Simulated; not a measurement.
Start of a relaxation of B4C (0 0 1) on 4H silicon carbide (0 0 1) (film strained to the substrate, started from cuts of the bulks and a machine-learned relaxation; slabs Si24C24 and B36C9, which can lie off the formulas; boron carbide is idealised), prepared with a machine-learned potential:

```
CELL_PARAMETERS angstrom
      5.35912     0.00000     0.01930
      2.67956     4.64113     0.00771
     -0.54431    -1.43208    33.99650
ATOMIC_POSITIONS crystal
  Si 0.69963 0.69381 0.09005
  Si 0.36647 0.36101 0.09457
  Si 0.03227 0.02872 0.09361
  Si 0.67105 0.74554 0.24225
  Si 0.33771 0.41216 0.24198
  Si 0.00440 0.07864 0.24203
  Si 0.68553 0.38928 0.16752
  Si 0.35471 0.04857 0.16749
  Si 0.01448 0.72022 0.16742
  Si 0.18288 0.24170 0.02013
  Si 0.67436 0.14104 0.01969
  Si 0.28503 0.63259 0.01974
  C  0.68767 0.71276 0.14682
  C  0.35375 0.38006 0.14950
  C  0.02026 0.04706 0.14906
  C  0.65966 0.76449 0.29795
  C  0.32636 0.43105 0.29776
  C  0.99299 0.09778 0.29779
  C  0.67369 0.40692 0.22335
  C  0.34077 0.07186 0.22336
  C  0.00566 0.73949 0.22328
  C  0.04372 0.34441 0.07372
  C  0.70458 0.02940 0.07359
  C  0.35766 0.69165 0.07391
  Si 0.64896 0.79279 0.39148
  Si 0.31810 0.45832 0.39150
  Si 0.98346 0.12730 0.39150
  Si 0.66035 0.82418 0.54270
  Si 0.31668 0.50241 0.53973
  Si 0.99683 0.13708 0.54063
  Si 0.65143 0.47567 0.46717
  Si 0.31719 0.14285 0.46704
  Si 0.98226 0.80895 0.46450
  Si 0.99137 0.43693 0.31682
  Si 0.65781 0.10396 0.31681
  Si 0.32426 0.77037 0.31681
  C  0.64717 0.80391 0.44711
  C  0.32168 0.46724 0.44704
  C  0.98448 0.14046 0.44710
  C  0.63520 0.87671 0.59751
  C  0.25548 0.66608 0.59169
  C  0.05357 0.98964 0.59224
  C  0.66356 0.47872 0.52367
  C  0.32197 0.15443 0.52343
  C  0.98557 0.81530 0.51850
  C  0.98498 0.45434 0.37257
  C  0.65224 0.11984 0.37256
  C  0.31762 0.78720 0.37254
  B  0.08456 0.41180 0.73410
  B  0.79846 0.00884 0.61930
  B  0.57322 0.93624 0.73511
  B  0.34364 0.58360 0.63606
  B  0.55139 0.42377 0.73220
  B  0.38026 0.85999 0.61324
  B  0.17641 0.39069 0.82652
  B  0.61773 0.18912 0.91099
  B  0.51249 0.05540 0.82650
  B  0.28904 0.52595 0.91112
  B  0.51247 0.39074 0.82626
  B  0.28099 0.19734 0.91122
  C  0.40127 0.24299 0.71686
  C  0.55617 0.25711 0.64852
  C  0.40246 0.16162 0.67406
  B  0.73912 0.11730 0.85951
  B  0.39546 0.76861 0.75273
  B  0.23048 0.62868 0.85959
  B  0.89861 0.25739 0.75210
  B  0.22827 0.11963 0.85973
  B  0.91289 0.76185 0.75322
  B  0.84312 0.08148 0.95056
  B  0.29367 0.91420 0.66407
  B  0.17601 0.76629 0.95096
  B  0.89072 0.14432 0.66396
  B  0.15862 0.10016 0.95093
  B  0.01598 0.79532 0.66530
  C  0.06715 0.95108 0.84607
  C  0.06792 0.93552 0.76697
  C  0.06761 0.94338 0.80656
  B  0.38787 0.85847 0.98624
  B  0.05830 0.46600 0.87782
  B  0.85643 0.32669 0.98546
  B  0.56603 0.95405 0.87776
  B  0.91593 0.79810 0.98548
  B  0.57003 0.46185 0.87763
  B  0.52202 0.70725 0.70362
  B  0.95938 0.48915 0.78557
  B  0.83712 0.37386 0.70212
  B  0.62475 0.82633 0.78591
  B  0.87332 0.69002 0.70227
  B  0.62030 0.49180 0.78540
  C  0.72092 0.65650 0.97148
  C  0.73062 0.63142 0.89201
  C  0.72600 0.64379 0.93158
```

All values below come from PBE (plane waves to 420 eV, PAW). Scalar-relativistic, without spin–orbit coupling; the runs are not spin-polarised. Its k-point mesh 5×5×1, Fermi–Dirac width 0.05 eV.

Held fixed: cell quantities a, b, gamma; free forces relaxed under 0.04 eV/Å.

### Question
What does it relax into, and how much energy is released?

### Answer
The energy falls by 2.239 eV, and the end has space group P1.

```
CELL_PARAMETERS angstrom
      5.35873    -0.00015     0.06724
      2.67910     4.64095     0.06500
     -0.23913    -1.18806    33.71806
ATOMIC_POSITIONS crystal
  Si 0.69640 0.69361 0.08583
  Si 0.36214 0.36168 0.09265
  Si 0.02904 0.02799 0.09100
  Si 0.67504 0.72536 0.24051
  Si 0.34180 0.39190 0.23999
  Si 0.00837 0.05874 0.24011
  Si 0.68626 0.37880 0.16509
  Si 0.35436 0.04018 0.16509
  Si 0.01575 0.71071 0.16509
  Si 0.17116 0.23917 0.01584
  Si 0.68136 0.14441 0.01583
  Si 0.26582 0.65445 0.01582
  C  0.68839 0.70553 0.14390
  C  0.35452 0.37299 0.14776
  C  0.02131 0.03946 0.14680
  C  0.66726 0.73682 0.29651
  C  0.33408 0.40340 0.29623
  C  0.00055 0.07037 0.29628
  C  0.67816 0.38967 0.22143
  C  0.34586 0.05274 0.22143
  C  0.00896 0.72199 0.22144
  C  0.04859 0.34422 0.07106
  C  0.69467 0.04069 0.07104
  C  0.35209 0.68677 0.07105
  Si 0.65297 0.75586 0.39048
  Si 0.32250 0.42231 0.39027
  Si 0.98734 0.09054 0.39047
  Si 0.63961 0.79208 0.54036
  Si 0.29181 0.46701 0.54265
  Si 0.97988 0.10323 0.53949
  Si 0.64410 0.43695 0.46649
  Si 0.31003 0.10869 0.46566
  Si 0.97788 0.76927 0.46444
  Si 0.99817 0.40744 0.31534
  Si 0.66489 0.07394 0.31532
  Si 0.33097 0.74094 0.31528
  C  0.64423 0.76737 0.44674
  C  0.31558 0.43386 0.44626
  C  0.97975 0.10208 0.44667
  C  0.60637 0.87310 0.59391
  C  0.21073 0.65036 0.59782
  C  0.05645 0.97221 0.59198
  C  0.64006 0.44744 0.52462
  C  0.30343 0.12355 0.52222
  C  0.97203 0.77853 0.51934
  C  0.99040 0.41936 0.37170
  C  0.65742 0.08497 0.37165
  C  0.32279 0.75275 0.37155
  B  0.09874 0.44435 0.73861
  B  0.76811 0.00265 0.61176
  B  0.57933 0.97434 0.73908
  B  0.35695 0.55452 0.64022
  B  0.56610 0.45340 0.73535
  B  0.33892 0.90454 0.61372
  B  0.17672 0.41733 0.82848
  B  0.60705 0.21118 0.91025
  B  0.50787 0.08565 0.82853
  B  0.28138 0.54419 0.91025
  B  0.50802 0.41726 0.82784
  B  0.27374 0.21856 0.91045
  C  0.41407 0.28159 0.72132
  C  0.63539 0.21024 0.65087
  C  0.44209 0.17634 0.67857
  B  0.73265 0.14292 0.85980
  B  0.40605 0.80092 0.75657
  B  0.22587 0.65255 0.85984
  B  0.90778 0.29385 0.75659
  B  0.22247 0.14553 0.86013
  B  0.91710 0.79493 0.75842
  B  0.83581 0.10031 0.94898
  B  0.30819 0.94872 0.66697
  B  0.16075 0.78637 0.94897
  B  0.91439 0.16111 0.67481
  B  0.14971 0.11137 0.94914
  B  0.11333 0.78337 0.67723
  C  0.06216 0.97749 0.84766
  C  0.07644 0.96839 0.76920
  C  0.06989 0.97382 0.80838
  B  0.38412 0.86451 0.98110
  B  0.05214 0.48950 0.87870
  B  0.84517 0.34561 0.98109
  B  0.55879 0.97866 0.87870
  B  0.90331 0.80700 0.98099
  B  0.56332 0.48540 0.87833
  B  0.53139 0.74061 0.70730
  B  0.95858 0.52199 0.78877
  B  0.85784 0.41466 0.70739
  B  0.62880 0.85311 0.78891
  B  0.88382 0.72868 0.70845
  B  0.62412 0.52261 0.78760
  C  0.71256 0.67000 0.96924
  C  0.72286 0.65355 0.89079
  C  0.71746 0.66149 0.93008
```
